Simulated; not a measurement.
This concerns the energy of the reaction as written. Reaction: C (graphite) + Si (diamond) → cell A. Negative: the products are lower in energy.

Cell A: a sheet of composition SiC built on SiC (3C, zinc blende, F-43m) (111), with 1 atoms on that crystal's sites, 2 atoms, hexagonal cell of 3.08 Å (8.2 Å²), symmetry P-6m2 within 0.02 Å, 0.0 Å thick under 16 Å of vacuum, in-plane vectors held at the crystal's; planes from bottom to top: SiC, all atoms in one plane; spin state with PBE: run without spin, k-point mesh 11×11×1.
```
CELL_PARAMETERS angstrom
      3.07505     0.00000     0.00000
     -1.53752     2.66307     0.00000
      0.00000     0.00000    16.00000
ATOMIC_POSITIONS crystal
  Si 0.33333 0.66667 0.50000
  C  0.66667 0.33333 0.50000
```

Reference: C (graphite, P6₃/mmc), 4 atoms in the cell, k-point mesh 18×18×6 on the run's own vectors. Conventional cell: a = b = 2.4650 Å, c = 6.7419 Å, α = β = 90.00°, γ = 120.00°.

Reference: Si (diamond, Fd-3m), 2 atoms in the cell, k-point mesh 10×10×10 on the run's own vectors. Conventional cell: a = b = c = 5.421 Å, α = β = γ = 90.00°.

Plane-wave PAW calculations with the program, its default PAW set, cutoff 420 eV, 500 eV for r2SCAN. The structures are at rest with PBE+D3(BJ), within the held lattices; other levels are single points on them. HSE06 runs on coarser k-point meshes, mended by the PBE difference between the two meshes. Some cells are metallic or hold partly filled levels, where a hybrid on a coarse mesh is less sure. Neutral cells; Fermi-Dirac smearing of at most 0.05 eV in the solids, energies taken to zero width. The lattices are those relaxed with PBE+D3(BJ) or held as stated, so at other levels the solids can be strained, which adds to the spread. A dispersion term (D3(BJ), or D4 for r2SCAN) was computed beside these levels and is taken off wherever the name lacks it. Static lattices, no vibrational contributions. Cell A has symmetry P-6m2 within 0.02 Å and got no random move, so less symmetric positions, which may lie lower, weren't tried.

Problem. What is the computed value (PBE+D3(BJ))?

Solution. 0.81 eV, for C (graphite) + Si (diamond) → cell A.

Problem. How does the value move with the functional?

Solution. 
```
Method     value (eV)  less PBE+D3(BJ)
---------  ----------  ---------------
PBE              0.59            -0.22
r2SCAN           0.52            -0.29
r2SCAN+D4        0.62            -0.19
HSE06            0.57            -0.24
```

The levels shown span 0.29 eV, from r2SCAN (0.52) to PBE+D3(BJ) (0.81).
